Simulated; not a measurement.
Na2Te: strain along the normal

Na2Te (antifluorite, Fm-3m, 31.705 Å³/atom and stress up to 0.01 GPa in the relaxed cell) under an equal strain ε in the (111) plane with the normal axis free, as in a coherent film. PBEsol in a plane-wave DFT program (PAW, default set), 420 eV, 8×8×8 Γ-centred mesh, Fermi-Dirac smearing 0.05 eV; ions are relaxed, or left where forces stay under 0.02 eV/Å, within the symmetry of each cell.

Here s stands for strain and y for normal strain.

| strain (%) | normal strain (%) |
|---|---|
| -2.50 | ? |
| -1.25 | 0.87 |
| -0.83 | 0.58 |
| -0.42 | 0.30 |
| 0.00 | 0.00 |
| 0.42 | -0.26 |
| 0.83 | -0.52 |
| 1.25 | -0.79 |

### Question
Using a straight line, estimate the missing y at s = -2.50 from the other rows, showing the fit.

### Answer
Means: s 0, y 0.026. About the means, the sum of products is -3.2232 and the sum of squares of s is 4.8556; the slope is their ratio. Least squares gives y = 0.026 - 0.6638·s. Residuals (row less fit): 0.014, 0.003, -0.005, -0.026, -0.007, 0.005, 0.014; standard error 0.015 (degrees of freedom: 5). The slope, -0.664 ± 0.007, is the elastic response of the normal axis. At the withheld row, y = 0.026 - 0.6638 × (-2.50) = 1.685%. The calculation gives 1.75%, 0.065% above the prediction (2.6 % of the range of y in the table). The row lies outside the fitted rows, so this is an extrapolation. From the scatter of the fitted rows alone, a prediction at this place has a standard error of 0.024%, so the miss is 2.7 times that.

A polynomial of degree 2 through the 12 other runs of the series gives 1.75 there, so most of the miss is curvature that the fit leaves out. The start is a measured cell from the literature; how it stands against other phases or cation orders wasn't checked. Spin-orbit coupling is left out, which can shift these values for the heavy elements here. Rows are the converged runs of the series near zero and its far end, less any whose ions stayed unrelaxed beside relaxed ones; series whose fitted rows scatter by over a few per cent of the range, as at a crossing or softening among them, aren't shown in this form. Most that stay on the fit to the last digits aren't either.
